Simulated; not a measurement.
## A computed series for SiC: response to strain

The reference is SiC in the zinc blende structure (space group F-43m, No. 216; a = 4.3569 Å).

Strains are applied to the cell and any free atomic positions relax.

Computed with Kohn–Sham DFT with the PBEsol functional, run with PAW and 420 eV plane waves, no SOC.

| change | electron mass | band gap | shortest interatomic distance | pressure |
|---|---|---|---|---|
| base | 0.62 mₑ along k, 0.22 mₑ across (at X) | 1.24 eV | 1.887 Å | -0.01 GPa |
| isotropic strain −3.00 % | 0.65 mₑ along k, 0.22 mₑ across (at X) | 1.16 eV | 1.830 Å | 24.14 GPa |
| isotropic strain −2.00 % | 0.65 mₑ along k, 0.22 mₑ across (at X) | 1.19 eV | 1.849 Å | 15.09 GPa |
| isotropic strain −1.50 % | 0.66 mₑ along k, 0.22 mₑ across (at X) | 1.20 eV | 1.858 Å | 10.96 GPa |
| isotropic strain −1.00 % | 0.66 mₑ along k, 0.22 mₑ across (at X) | 1.22 eV | 1.868 Å | (withheld) |
| isotropic strain −0.50 % | 0.67 mₑ along k, 0.22 mₑ across (at X) | 1.23 eV | 1.877 Å | 3.42 GPa |
| isotropic strain +0.50 % | 0.68 mₑ along k, 0.22 mₑ across (at X) | 1.26 eV | 1.896 Å | (withheld) |
| isotropic strain +1.50 % | 0.69 mₑ along k, 0.23 mₑ across (at X) | (withheld) | 1.915 Å | -9.08 GPa |
| isotropic strain +2.50 % | 0.70 mₑ along k, 0.23 mₑ across (at X) | (withheld) | 1.934 Å | -14.20 GPa |
| isotropic strain +3.00 % | 0.70 mₑ along k, 0.23 mₑ across (at X) | 1.32 eV | 1.943 Å | -16.52 GPa |

Task: What belongs in the blanks?

Result: 
- isotropic strain −1.00 %, pressure: 7.08 GPa
- isotropic strain +0.50 %, pressure: -3.23 GPa
- isotropic strain +1.50 %, band gap: 1.28 eV
- isotropic strain +2.50 %, band gap: 1.30 eV

Effective masses come from finite differences of ±0.01 Å⁻¹. The base's 0.62 mₑ along k falls out of line with its neighbours on both sides (0.67 and 0.68 mₑ); this jump is a numerical artefact, not a response to strain. Along k means along the line from Γ to the band edge. Stability against distortions was not tested.
